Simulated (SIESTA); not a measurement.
## Worked example: self-consistent single point of PbSe (Fm-3m, 2 atoms in the cell) in SIESTA

Computed with GGA PBE, numerical atomic orbitals TZP, PseudoDojo PBE standard norm-conserving potentials (rewritten from UPF to PSML) run with SIESTA.

This input was run:

```
# files in the folder: Pb.psml Se.psml (PseudoDojo PBE standard)
SystemName  PbSe
SystemLabel pbse

NumberOfAtoms                2
NumberOfSpecies              2
%block ChemicalSpeciesLabel
  1 82 Pb
  2 34 Se
%endblock ChemicalSpeciesLabel
LatticeConstant              4.327494 Ang
%block LatticeVectors
     0.000000000    0.707106700    0.707106700
     0.707106700    0.000000000    0.707106700
     0.707106700    0.707106700    0.000000000
%endblock LatticeVectors
AtomicCoordinatesFormat      Bohr
%block AtomicCoordinatesAndAtomicSpecies
     0.000000000    0.000000000    0.000000000  1
     5.782561941    5.782561941    5.782561941  2
%endblock AtomicCoordinatesAndAtomicSpecies

XC.functional                GGA
XC.authors                   PBE
PAO.BasisSize                TZP
PAO.EnergyShift              0.005 Ry
MeshCutoff                   400 Ry
%block kgrid.MonkhorstPack
    6   0   0  0.0
    0   6   0  0.0
    0   0   6  0.0
%endblock kgrid.MonkhorstPack
OccupationFunction           FD
ElectronicTemperature        10.0 meV

MaxSCFIterations             150
SCF.Mixer.Method             Pulay
SCF.Mixer.Weight             0.25
SCF.Mixer.History            8
SCF.DM.Tolerance             1.0E-05
Diag.ParallelOverK           true
WriteForces                  true
```

The program printed (abridged):

```
reinit: Reading from file input.fdf

reinit: System Name: PbSe
reinit: System Label: pbse

coor:   Atomic-coordinates input format  =     Cartesian coordinates
coor:                                            (in Bohr units)

siesta: Atomic coordinates (Bohr) and species
siesta:      0.00000   0.00000   0.00000  1        1
siesta:      5.78256   5.78256   5.78256  2        2

siesta: System type = bulk

initatomlists: Number of atoms, orbitals, and projectors:      2    44    44

siesta: ******************** Simulation parameters ****************************
redata: Spin configuration                          = none
redata: Time-Reversal Symmetry                      = T
redata: Number of Atomic Species                    =        2
redata: Mesh Cutoff                                 =   400.0000 Ry
redata: Net charge of the system                    =     0.0000 |e|
redata: Min. number of SCF Iter                     =        0
redata: Max. number of SCF Iter                     =      150
redata: SCF convergence failure will abort job
redata: SCF mix quantity                            = Hamiltonian
redata: Mix DM or H after convergence               =   F
redata: Recompute H after scf cycle                 =   F
redata: Mix DM in first SCF step                    =   T
redata: No kicks to SCF
redata: DM Mixing Weight for Kicks                  =     0.5000
redata: Require Harris convergence for SCF          =   F
redata: Harris energy tolerance for SCF             =     0.000100 eV
redata: Require DM convergence for SCF              =   T
redata: DM tolerance for SCF                        =     0.000010
redata: Require EDM convergence for SCF             =   F
redata: EDM tolerance for SCF                       =     0.001000 eV
redata: Require H convergence for SCF               =   T
redata: Hamiltonian tolerance for SCF               =     0.001000 eV
redata: Require (free) Energy convergence for SCF   =   F
redata: (free) Energy tolerance for SCF             =     0.000100 eV
redata: Using DFT-D3 dispersion                     =   F
redata: Using Saved Data (generic)                  =   F
redata: Method of Calculation                       = Diagonalization
redata: Electronic Temperature                      =   116.0452 K
redata: Number of TDED substeps                     =        3
redata: Dynamics option                             = Single-point calculation
redata: Save all siesta data in one NC              =   F
redata: ***********************************************************************

%block SCF.Mixers
  Pulay
%endblock SCF.Mixers

%block SCF.Mixer.Pulay
  # Mixing method
  method pulay
  variant stable

  # Mixing options
  weight 0.2500
  weight.linear 0.2500
  history 8
%endblock SCF.Mixer.Pulay

DM_history_depth set to one: no extrapolation allowed by default for geometry relaxation
Size of DM history Fstack: 1
Total number of electrons:    30.000000
Total ionic charge:    30.000000

* ProcessorY, Blocksize:    1  45

* Orbital distribution balance (max,min):    44    44

k-point displ. along   1 input, could be:     0.00    0.50
k-point displ. along   2 input, could be:     0.00    0.50
k-point displ. along   3 input, could be:     0.00    0.50
 Kpoints in:          144 . Kpoints trimmed:          132

siesta: k-grid: Number of k-points = 132
siesta: k-points from Monkhorst-Pack grid
siesta: k-cutoff (effective) =    12.982 Ang
siesta: k-point supercell and displacements
siesta: k-grid:     6     0     0      0.000
siesta: k-grid:     0     6     0      0.000
siesta: k-grid:     0     0     6      0.000

diag: Algorithm                                     = D&C
diag: Parallel over k                               =   F
diag: Use parallel 2D distribution                  =   F
diag: Parallel block-size                           = 45
diag: Parallel distribution                         =     1 x     1
diag: Used triangular part                          = Lower
diag: Absolute tolerance                            =  0.100E-15
diag: Orthogonalization factor                      =  0.100E-05
diag: Memory factor                                 =  1.0000

superc: Internal auxiliary supercell:     7 x     7 x     7  =     343
superc: Number of atoms, orbitals, and projectors:    686  15092  15092

                        Single-point calculation

superc: Internal auxiliary supercell:     7 x     7 x     7  =     343
superc: Number of atoms, orbitals, and projectors:    686  15092  15092

outcell: Unit cell vectors (Ang):
        0.000000    3.060000    3.060000
        3.060000    0.000000    3.060000
        3.060000    3.060000    0.000000

outcell: Cell vector modules (Ang)   :    4.327494    4.327494    4.327494
outcell: Cell angles (23,13,12) (deg):     60.0000     60.0000     60.0000
outcell: Cell volume (Ang**3)        :     57.3052
new_DM -- step:     1
Initializing Density Matrix...

Attempting to read DM from file... Failed...
DM filled with atomic data:

InitMesh: MESH = 48 x 48 x 48 = 110592
InitMesh: Mesh cutoff (required, used) =   400.000   510.038 Ry

stepf: Fermi-Dirac step function

        iscf     Eharris(eV)        E_KS(eV)     FreeEng(eV)     dDmax    Ef(eV) dHmax(eV)
   scf:    1    -5200.814526    -5200.312160    -5200.312160  0.863891 -3.943896  2.955620
   scf:    2    -5200.823506    -5200.603167    -5200.603167  0.048199 -3.930608  1.554599
   scf:    3    -5200.700721    -5200.666898    -5200.666898  0.052392 -3.937214  0.452921
   scf:    4    -5200.674384    -5200.671309    -5200.671309  0.046758 -3.985464  0.052345
   scf:    5    -5200.670033    -5200.671007    -5200.671007  0.005575 -3.983715  0.139084
   scf:    6    -5200.671698    -5200.671464    -5200.671464  0.002635 -3.981498  0.011944
   scf:    7    -5200.671472    -5200.671469    -5200.671469  0.000260 -3.983352  0.002015
   scf:    8    -5200.671469    -5200.671469    -5200.671469  0.000115 -3.984248  0.000389
   scf:    9    -5200.671469    -5200.671469    -5200.671469  0.000013 -3.984121  0.000019
mix: Pulay -- inversion failed, > SVD [rank/size] 4 / 7
   scf:   10    -5200.671469    -5200.671469    -5200.671469  0.000001 -3.984122  0.000001

SCF Convergence by DM+H criterion
max |DM_out - DM_in|         :     0.0000010313
max |H_out - H_in|      (eV) :     0.0000005425
SCF cycle converged after 10 iterations

Using DM_out to compute the final energy and forces

siesta: E_KS(eV) =            -5200.6715

siesta: E_KS - E_eggbox =     -5200.6715

siesta: Atomic forces (eV/Ang):
     1    0.000000    0.000000    0.000000
     2   -0.000001   -0.000001   -0.000001
   Tot   -0.000001   -0.000001   -0.000000
   Max    0.000001
   Res    0.000000    sqrt( Sum f_i^2 / 3N )
   Max    0.000001    constrained

Stress tensor Voigt[x,y,z,yz,xz,xy] (kbar):      -33.39      -33.39      -33.39       -0.26       -0.26       -0.26
(Free)E + p*V (eV/cell)    -5199.4773
Target enthalpy (eV/cell)    -5200.6715

siesta: Program's energy decomposition (eV):
siesta: Ebs     =      -821.693981
siesta: Eions   =      5693.872433
siesta: Ena     =       322.468411
siesta: Ekin    =      3073.206918
siesta: Enl     =     -1722.519910
siesta: Eso     =         0.000000
siesta: Edftu   =         0.000000
siesta: DEna    =         9.676813
siesta: DUscf   =         0.270676
siesta: DUext   =         0.000000
siesta: Ex      =     -1121.802828
siesta: Ec      =       -68.099115
siesta: Exc     =     -1189.901944
siesta: Eharris =     -5200.671469
siesta: Etot    =     -5200.671469
siesta: FreeEng =     -5200.671469

siesta: Stress tensor (static) (eV/Ang**3):
siesta:    -0.020839   -0.000160   -0.000160
siesta:    -0.000160   -0.020839   -0.000160
siesta:    -0.000160   -0.000160   -0.020839

siesta: Cell volume =         57.305232 Ang**3

siesta: Pressure (static):
siesta:                Solid            Molecule  Units
siesta:           0.00022697          0.00022697  Ry/Bohr**3
siesta:           0.02083910          0.02083912  eV/Ang**3
siesta:          33.38792507         33.38794950  kBar
```

The run converged in 10 iterations.

The starting cell has typed, rounded lattice constants, without a prior relaxation at this level. Values carry the incompleteness of an atom-centred basis. With a pressure of about 3 GPa the cell is away from its equilibrium volume at this level.

Cost on one core of a shared machine: roughly 50 s.
